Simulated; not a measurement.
## PbTiO₃ in the cubic perovskite structure (space group Pm-3m, No. 221)

Space group Pm-3m (No. 221); a = 3.9355 Å, b = 3.9355 Å, c = 3.9355 Å, α = 90.00°, β = 90.00°, γ = 90.00°

| atom | site | symmetry | x | y | z |
|---|---|---|---|---|---|
| Pb | 1a | m-3m | 0.0000 | 0.0000 | 0.0000 |
| Ti | 1b | m-3m | 0.5000 | 0.5000 | 0.5000 |
| O | 3c | 4/mm.m | 0.0000 | 0.5000 | 0.5000 |

Level of theory: r2SCAN, PAW, cutoff 500 eV, scalar-relativistic without spin-orbit coupling, earlier PAW set. k-mesh 8×8×8 (Γ-centred); smearing 0.05 eV (Fermi–Dirac).

| Item | Result |
|---|---|
| Volume per atom | 12.19 Å³ |
| Density | 8.26 g/cm³ |
| Band gap | 1.93 eV, indirect, X → Γ |
| Hole mass | 0.24 mₑ along k, 0.76 mₑ across |
| Lowest conduction-band minima above the VBM | Γ 1.93 eV |
| Total energy | -3227.564 eV/atom (σ→0; compares only within this code and set-up) |

Spin-orbit coupling, missing from the scalar runs, can matter with Pb. Masses are band curvatures over ±0.01 Å⁻¹ around the edge. Along k means along the line from Γ to the band edge. No phonon test of stability was made. All final runs are without spin polarisation. Many cubic perovskites are stable only at high temperature; tilts and polar distortions were not tested. This is not the structure that PbTiO3 has at room temperature and ambient pressure.
